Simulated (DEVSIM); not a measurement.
Structure: TiN/SiO2/p-Si capacitor, at 300 K.

```tsv
layer (left to right)	material	thickness (nm)	Na (cm⁻³)
1	SiO2	5.80	-
2	Si	14000	1.7e15
```

Metal gate on the left, work function 4.7 eV. Fixed charge at the semiconductor interface -7.2e10 cm⁻² (in units of +e); no interface traps.

The device is made up for the run: typed textbook-type constants, with dimensions and the other settings drawn at random. Values at 300 K.

```tsv
parameter	SiO2	Si
gap (eV)	9	1.124
affinity (eV)	0.9	4.05
permittivity	3.9	11.7
Nc (cm⁻³)	-	2.86e19
Nv (cm⁻³)	-	3.1e19
```

Simulated with DEVSIM: 1D Poisson equation in equilibrium, Boltzmann statistics, complete ionisation; no quantum confinement or tunnelling. Metal contacts follow the ideal Schottky-Mott rule: no Fermi-level pinning, no interface dipoles.

Question: Give the band bending (positive: bands bend down) and minority sheet density.

Answer: 
```tsv
Vg (V)	ψs (V)	minority carriers (cm⁻²)
-1.3	-0.252	< 1e8
-1	-0.232	< 1e8
-0.7	-0.199	< 1e8
-0.4	-0.127	< 1e8
-0.1	0.091	< 1e8
0.2	0.377	< 1e8
0.5	0.665	1.4e10
0.8	0.797	6.3e11
1.1	0.840	1.6e12
1.4	0.864	2.6e12
```
